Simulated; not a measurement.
Structures of equal composition on the (111)A surface of zinc-blende InP (In plane on top): 2x2 P adatom at H3; 2x2 P adatom at T1; 2x2 P adatom at T4. The slabs share one bottom face, and each structure is named by its start. These are constructed structures in small cells; real faces may alloy, dewet or reconstruct in larger ones, and not all known structures of the face are among them. Slabs of about 14 Å, Fermi-Dirac smearing of 0.025 eV. Bottom of the slabs: H caps. Relaxed from the named starts with such symmetry as they have, on meshes of like density; energies extrapolated to zero smearing; spin only where a row says so; no spin-orbit coupling, no U. Brackets mark spin-polarised runs, whose order is one that fits the cell. Where a second, spin-polarised start was run, the lower counts.

All values below come from PBE (plane waves to 420 eV, PAW).

Rank these by energy per 1x1 cell (lowest first), as PBE gives it.

2x2 P adatom at H3 (0.000 eV, gap 0.35 eV on the mesh), 2x2 P adatom at T1 (0.047 eV (2 In–P bonds formed), gap 0.29 eV on the mesh), 2x2 P adatom at T4 (0.124 eV, gap 0.51 eV on the mesh)
